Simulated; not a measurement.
Ge2Sb2Te5: strain tensor (xx, yy, zz, yz, xz, xy) = (+0.46, −0.84, −1.08, −0.89, +0.64, −0.14) %

Take Ge$_{2}$Sb$_{2}$Te$_{5}$ (Petrov stacking, Te–Sb–Te–Ge–Te–Te–Ge–Te–Sb along c, one of several proposed layer orders; space group P-3m1, No. 164; a = 4.234 Å, c = 17.436 Å) as the base. Axes: x lies along a and z along c of the hexagonal cell.

Perturbation: strain tensor (xx, yy, zz, yz, xz, xy) = (+0.46, −0.84, −1.08, −0.89, +0.64, −0.14) %, atoms relaxed at fixed cell.

All numbers come from PBE-D3(BJ) (plane waves to 420 eV, PAW, no spin-orbit coupling), earlier PAW set. Γ-centred 13×13×3 mesh, Fermi–Dirac width 0.05 eV.

* **Volume per atom**: 29.64 Å³ (base 30.08 Å³)
* **Space group**: P-1 (No. 2) (base P-3m1 (No. 164))
* **Shortest interatomic distance**: 5.335 bohr (base 5.352 bohr)
* **Energy relative to the base (free energy F)**: +2.4 meV/atom
* **Band gap**: zero (base zero)
* **Stress (xx, yy, zz, yz, xz, xy; compression positive)**: (0.7, 0.7, 0.9, 0.5, -0.5, -0.2) GPa (rough)

Without a gap, meshes like the base's 13×13×3 leave anisotropic stresses uncertain by several tenths of a GPa, and small strain energies with them. Spin-orbit coupling, missing from the scalar runs, can matter with Sb and Te. Whether these cells are dynamically stable was not tested. All final runs are without spin polarisation. The program warned that a D3 coordination switch lies within reach, so dispersion energies are less smooth here. A zero or small gap of Ge2Sb2Te5 can be the functional's error rather than a property of the material.

The program is a code for electronic structure.
